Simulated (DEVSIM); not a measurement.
Device: Co/ZrO2/p-Ge capacitor, at 300 K.

```
layer (left to right)  material  thickness (nm)  Na (cm⁻³)
---------------------  --------  --------------  ---------
1                          ZrO2            3.10          -
2                            Ge            1500     1.6e17
```

Metal gate on the left, work function 5 eV. Fixed charge at the semiconductor interface 1.3e11 cm⁻² (in units of +e); no interface traps.

The device is made up for the run: typed textbook-type constants, with dimensions and the other settings drawn at random. Values at 300 K.

```csv
parameter,ZrO2,Ge
gap (eV),5.7,0.664
affinity (eV),2.6,4
permittivity,25,16
Nc (cm⁻³),-,1.04e19
Nv (cm⁻³),-,6e18
```

Model (solved in DEVSIM): 1D Poisson equation in equilibrium, Boltzmann statistics, complete ionisation; no quantum confinement or tunnelling. Metal contacts follow the ideal Schottky-Mott rule: no Fermi-level pinning, no interface dipoles.

Tabulate band edges, carrier densities and field at 0.75 V on the gate.

Energies count from the Fermi level of the right contact; mesh points crowd at the junctions.

| x (μm) | Ec (eV) | Ev (eV) | n (cm⁻³) | p (cm⁻³) | field (V/cm) |
|---|---|---|---|---|---|
| 0.000 | 1.650 | -4.050 | < 1e2 | < 1e2 | 55000 |
| 0.0008620 | 1.655 | -4.045 | < 1e2 | < 1e2 | 55000 |
| 0.001804 | 1.660 | -4.040 | < 1e2 | < 1e2 | 55000 |
| 0.002729 | 1.665 | -4.035 | < 1e2 | < 1e2 | 55000 |
| 0.004004 | 0.276 | -0.388 | 2.4e14 | 1.8e12 | 99000 |
| 0.006003 | 0.295 | -0.369 | 1.1e14 | 3.8e12 | 95000 |
| 0.009671 | 0.329 | -0.335 | 3.1e13 | 1.4e13 | 88000 |
| 0.02123 | 0.419 | -0.245 | 9.5e11 | 4.6e14 | 67000 |
| 0.03863 | 0.509 | -0.155 | 2.9e10 | 1.5e16 | 37000 |
| 0.07414 | 0.566 | -0.098 | 3.2e9 | 1.3e17 | 3700 |
| 0.1440 | 0.570 | -0.094 | 2.7e9 | 1.6e17 | 12 |
| 0.3445 | 0.570 | -0.094 | 2.7e9 | 1.6e17 | ≈ 0 |
| 0.6537 | 0.570 | -0.094 | 2.7e9 | 1.6e17 | ≈ 0 |
| 1.052 | 0.570 | -0.094 | 2.7e9 | 1.6e17 | ≈ 0 |
| 1.317 | 0.570 | -0.094 | 2.7e9 | 1.6e17 | ≈ 0 |
| 1.409 | 0.570 | -0.094 | 2.7e9 | 1.6e17 | ≈ 0 |
| 1.456 | 0.570 | -0.094 | 2.7e9 | 1.6e17 | ≈ 0 |
| 1.479 | 0.570 | -0.094 | 2.7e9 | 1.6e17 | ≈ 0 |
| 1.494 | 0.570 | -0.094 | 2.7e9 | 1.6e17 | ≈ 0 |
| 1.499 | 0.570 | -0.094 | 2.7e9 | 1.6e17 | ≈ 0 |
| 1.502 | 0.570 | -0.094 | 2.7e9 | 1.6e17 | ≈ 0 |
| 1.503 | 0.570 | -0.094 | 2.7e9 | 1.6e17 | ≈ 0 |
